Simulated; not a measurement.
## TiO2, response to strain

Start from TiO$_{2}$ in the anatase structure (space group I4_1/amd, No. 141; a = 3.799 Å, c = 9.701 Å). Axes: x, y, z lie along a, b, c of the conventional cell.

Strains are applied to the cell and any free atomic positions relax; under biaxial strain the out-of-plane vector relaxes too.

Levels (PAW): PBE (420 eV, scalar-relativistic without spin-orbit coupling); PBEsol (420 eV, scalar-relativistic without spin-orbit coupling).

The base cell above is that of PBE; each level relaxes its own structures.

```csv
case,"smallest direct gap, PBE","smallest direct gap, PBEsol"
"biaxial strain −4.24 %, plane normal [001], relaxed out of plane",2.81 eV,(withheld)
"biaxial strain −3.66 %, plane normal [001], relaxed out of plane",2.75 eV,2.77 eV
"biaxial strain +0.75 %, plane normal [001], relaxed out of plane",2.39 eV,(withheld)
isotropic strain −5.69 %,2.77 eV,2.70 eV
isotropic strain +0.20 %,2.42 eV,2.43 eV
uniaxial strain ε_zz = +5.33 %,2.41 eV,(withheld)
tensor shear ε_xy = −3.20 %,2.30 eV,(withheld)
tensor shear ε_xz = +3.65 %,2.45 eV,2.46 eV
```

**Question.** What belongs in the blanks?

**Answer.** 
- biaxial strain −4.24 %, plane normal [001], relaxed out of plane, smallest direct gap, PBEsol: 2.84 eV
- biaxial strain +0.75 %, plane normal [001], relaxed out of plane, smallest direct gap, PBEsol: 2.40 eV
- uniaxial strain ε_zz = +5.33 %, smallest direct gap, PBEsol: 2.44 eV
- tensor shear ε_xy = −3.20 %, smallest direct gap, PBEsol: 2.31 eV

The two levels differ most under isotropic strain −5.69 %, where PBEsol gives the smaller gap; in all other rows it gives a slightly larger one. They disagree on the order of isotropic strain −5.69 % and biaxial strain −3.66 %, plane normal [001], relaxed out of plane, and also, though the gaps there nearly coincide, on that of isotropic strain +0.20 % and uniaxial strain ε_zz = +5.33 %.

Whether these cells are dynamically stable was not tested. All final runs are without spin polarisation.
